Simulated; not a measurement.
```yaml
crystal:
  lattice:
    - [4.99660, 0.00000, -0.02846]
    - [0.00000, 8.58967, 0.00000]
    - [-0.05262, 0.00000, 9.24227]
  atoms:
    - { symbol: Ga, position: [0.68198, 0.14916, 0.21324] }
    - { symbol: Al, position: [0.32550, 0.84535, 0.70128] }
    - { symbol: Al, position: [0.82550, 0.65465, 0.70128] }
    - { symbol: Ga, position: [0.18198, 0.35084, 0.21324] }
    - { symbol: Ga, position: [0.68558, 0.83948, 0.01276] }
    - { symbol: Al, position: [0.31387, 0.16171, 0.52063] }
    - { symbol: Al, position: [0.81387, 0.33829, 0.52063] }
    - { symbol: Ga, position: [0.18558, 0.66052, 0.01276] }
    - { symbol: Ga, position: [0.17675, 0.03636, 0.99871] }
    - { symbol: Al, position: [0.82443, 0.97255, 0.51177] }
    - { symbol: Al, position: [0.32443, 0.52745, 0.51177] }
    - { symbol: Ga, position: [0.67675, 0.46364, 0.99871] }
    - { symbol: Al, position: [0.68440, 0.15442, 0.79125] }
    - { symbol: Ga, position: [0.30492, 0.85081, 0.29974] }
    - { symbol: Ga, position: [0.80492, 0.64919, 0.29974] }
    - { symbol: Al, position: [0.18440, 0.34558, 0.79125] }
    - { symbol: O, position: [0.97668, 0.51277, 0.14123] }
    - { symbol: O, position: [0.02044, 0.48924, 0.64211] }
    - { symbol: O, position: [0.52044, 0.01076, 0.64211] }
    - { symbol: O, position: [0.47668, 0.98723, 0.14123] }
    - { symbol: O, position: [0.34193, 0.84158, 0.89519] }
    - { symbol: O, position: [0.65082, 0.16109, 0.41639] }
    - { symbol: O, position: [0.15082, 0.33891, 0.41639] }
    - { symbol: O, position: [0.84193, 0.65842, 0.89519] }
    - { symbol: O, position: [0.02720, 0.82693, 0.13263] }
    - { symbol: O, position: [0.97521, 0.17758, 0.63628] }
    - { symbol: O, position: [0.47521, 0.32242, 0.63628] }
    - { symbol: O, position: [0.52720, 0.67307, 0.13263] }
    - { symbol: O, position: [0.48518, 0.66977, 0.64434] }
    - { symbol: O, position: [0.52543, 0.33340, 0.15050] }
    - { symbol: O, position: [0.02543, 0.16660, 0.15050] }
    - { symbol: O, position: [0.98518, 0.83023, 0.64434] }
    - { symbol: O, position: [0.35293, 0.17642, 0.87388] }
    - { symbol: O, position: [0.66076, 0.83685, 0.38502] }
    - { symbol: O, position: [0.16076, 0.66315, 0.38502] }
    - { symbol: O, position: [0.85293, 0.32358, 0.87388] }
    - { symbol: O, position: [0.64666, 0.49432, 0.42065] }
    - { symbol: O, position: [0.33933, 0.49515, 0.90459] }
    - { symbol: O, position: [0.83933, 0.00485, 0.90459] }
    - { symbol: O, position: [0.14666, 0.00568, 0.42065] }
```

Calculation: PBE (plane waves to 420 eV, PAW). Spin–orbit coupling is left out; PBE gaps are too small against experiment. Its k-point mesh 5×3×3, Fermi–Dirac width 0.01 eV.

Q: Give the composition and order of this alloy cell, and its volume, bond lengths and gap.

A: A 40-atom cell of (Ga,Al)2O3 started in the kappa-alumina structure, site fractions Ga 0.500, Al 0.500, short-range order +1.00 in the first shell of the mixed sites (0 is random, a negative value favours unlike neighbours), space group Pc at the end.
- volume per atom = 9.92 Å³
- Al–O bonds = 1.934 Å on average, from 1.779 to 2.279 (44)
- Ga–O bonds = 1.963 Å on average, from 1.824 to 2.101 (40; some longer Ga–O contacts, beyond the longest Al–O bond above, are not counted, so the average and the upper end depend on that cutoff)
- PBE gap over the mesh and a search of the zone = 3.17 eV
